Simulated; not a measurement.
A geometry from early in the relaxation of OH on monolayer 1H MoS2, one in a 1x1 cell, started at the site 'hollow S-S-S'.

Host crystal: monolayer 1H MoS2, with a band gap (PBE, scalar-relativistic without spin-orbit coupling).

```
CELL_PARAMETERS angstrom
      3.18465     0.00000     0.00000
     -1.59233     2.75799     0.00000
      0.00000     0.00000    22.50000
ATOMIC_POSITIONS crystal
  Mo 0.33333 0.66667 0.50000
  S  0.66082 0.35076 0.56195
  S  0.66788 0.33262 0.43059
  O  0.98190 0.98317 0.62141
  H  0.18946 0.98383 0.65267
```

Model: 5-atom slab, 6x6x1 mesh, Fermi-Dirac 0.01 eV, dipole correction, one frame; no symmetry held; spin-polarised, no spin-orbit, no U, no dispersion correction.

Q: Which of the free atoms feel forces over three tenths of the largest in PBE run with an electronic-structure code, and what are they? Held atoms (counted from 1): 1.

A: 

```tsv
atom	Fx (eV/Å)	Fy	Fz
O4	-0.23	-0.37	1.64
S2	0.22	0.15	0.86
H5	0.43	-0.22	0.67
```
